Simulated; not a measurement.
Start from HfO₂ in the fluorite structure (space group Fm-3m, No. 225).

```yaml
crystal:
  lattice:
    - [0.00000, 2.54878, 2.54878]
    - [2.54878, 0.00000, 2.54878]
    - [2.54878, 2.54878, 0.00000]
  atoms:
    - { symbol: Hf, position: [0.00000, 0.00000, 0.00000] }
    - { symbol: O, position: [0.25000, 0.25000, 0.25000] }
    - { symbol: O, position: [0.75000, 0.75000, 0.75000] }
```

Cartesian axes are those of the cell as printed.

Computed with PBE (PAW, scalar-relativistic without spin-orbit coupling).

Strains are applied to the cell and any free atomic positions relax; under biaxial strain the out-of-plane vector relaxes too.

One change was made to it. Results:

| quantity | base | after |
|---|---|---|
| pressure (mean of the normal stresses, compression positive) | 0.00 GPa | 11.06 GPa |
| electron mass | 1.2 mₑ along k, 0.74 mₑ across (at X) | 0.39 mₑ out of plane, 1.1 mₑ in plane (at Γ) |

**Question.** Name the change that was made.
A. biaxial strain +2.50 %, plane normal [001], relaxed out of plane
B. biaxial strain −2.50 %, plane normal [001], relaxed out of plane
C. biaxial strain −0.50 %, plane normal [001], relaxed out of plane

**Answer.** B, biaxial strain −2.50 %, plane normal [001], relaxed out of plane. For comparison, the electron mass in the other runs: biaxial strain −0.50 %, plane normal [001], relaxed out of plane gives 1.2 mₑ along k, 0.74 mₑ across (at X); biaxial strain +2.50 %, plane normal [001], relaxed out of plane gives 1.8 mₑ out of plane, 0.62 mₑ in plane (at Γ).

With Hf present, leaving out spin-orbit coupling can change the band edges. The levels and masses belong to the bands next to the band gap. Masses are band curvatures over ±0.01 Å⁻¹ around the edge. Along k means along the line from Γ to the band edge. Whether these cells are dynamically stable was not tested. This is not the structure that HfO2 has at room temperature and ambient pressure.
